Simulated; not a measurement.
Carrier doping in AlAs

Take AlAs in the zinc blende structure (space group F-43m, No. 216; a = 5.7284 Å) as the base.

Carriers are added at fixed cell with a uniform background; the Fermi–Dirac width is that of 300 K.

Calculations: plane-wave PAW DFT at the PBE level (unnamed code 420 eV), no SOC.

Candidates:
(a) holes 7.0×10^20 cm⁻³
(b) electrons 2.0×10^21 cm⁻³
(c) electrons 5.0×10^21 cm⁻³

Base values:

- Gap between the host's bands = 1.50 eV

Problem. Order them by gap between the host's bands, highest first.

Solution. (a) holes 7.0×10^20 cm⁻³ (1.53 eV), (b) electrons 2.0×10^21 cm⁻³ (1.46 eV), (c) electrons 5.0×10^21 cm⁻³ (1.41 eV)

Charged cell with a jellium background: band edges are those of the host's band count, energies are not comparable with the neutral cell, and many-body gap narrowing is missing. Whether these cells are dynamically stable was not tested.
